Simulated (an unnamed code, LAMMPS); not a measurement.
## Si well of 8 atomic layers along [001] in random Si0.5Ge0.5, interfaces graded over 4 layers

Cell 16.85 × 16.85 × 44.43 Å, Si357Ge219, 576 atoms. Prepared with LAMMPS with Tersoff's 1989 multicomponent potential (SiCGe.tersoff): minimisation of the atomic positions in this fixed cell, which is under tension in the potential (pressure -3.5 GPa). 

That structure was relaxed on in the same fixed cell with PBE, support functions at accuracy medium on the grid of 370 eV run with the unnamed code. Basis: localised support functions (accuracy medium) on a full density matrix. k-points: zone centre alone; occupations: Fermi-Dirac, 0.010 eV; spin polarisation not allowed. No spin-orbit coupling.

Problem. What does DFT change in the classical structure?

Solution. The energy falls by 0.5 meV an atom over 3 steps; atoms move by 0.014 Å root mean square, 0.03 Å at most.
```json
[
 {"quantity": "4-fold atoms (%)", "classical minimum": "100.0", "after DFT steps": "100.0"},
 {"quantity": "spread of bond angles (°)", "classical minimum": "1.1", "after DFT steps": "1.3"}
]
```
